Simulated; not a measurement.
Seebeck coefficient (μV/K, mean over directions) of p-type LaZrNO₂ (Pnma) against carrier density, PBEsol, rigid bands. Computed gap 1.60 eV; densities at which minority carriers matter at this gap, or further valleys turn the trend, are left out. Conductivity mass 0.91 mₑ (harmonic mean over directions), N_v = 4.0e20 cm⁻³ at 300 K.

```json
[
 {"hole density": "1e16 cm⁻³", "300 K": "1087", "500 K": "1139"},
 {"hole density": "1e17 cm⁻³", "300 K": "888", "500 K": "[?]"},
 {"hole density": "1e18 cm⁻³", "300 K": "690", "500 K": "742"},
 {"hole density": "3e18 cm⁻³", "300 K": "[?]", "500 K": "647"},
 {"hole density": "1e19 cm⁻³", "300 K": "492", "500 K": "544"},
 {"hole density": "3e19 cm⁻³", "300 K": "397", "500 K": "449"},
 {"hole density": "1e20 cm⁻³", "300 K": "294", "500 K": "346"},
 {"hole density": "3e20 cm⁻³", "300 K": "[?]", "500 K": "253"},
 {"hole density": "1e21 cm⁻³", "300 K": "105", "500 K": "157"}
]
```

Complete the blanks.


- 1e17 cm⁻³, 500 K: 941
- 3e18 cm⁻³, 300 K: 595
- 3e20 cm⁻³, 300 K: 201

Rigid bands with a gap fixed in temperature, one relaxation time for all states, no polarons or phonon drag, and whether or not such doping can be reached. Spin-orbit coupling is left out; where it splits the top of the valence band, N_v and the p-type Seebeck coefficient come out somewhat high without it.

Computed structure with no diffraction record at hand here (it may be known, metastable or hypothetical): LaZrNO2 (Pnma).
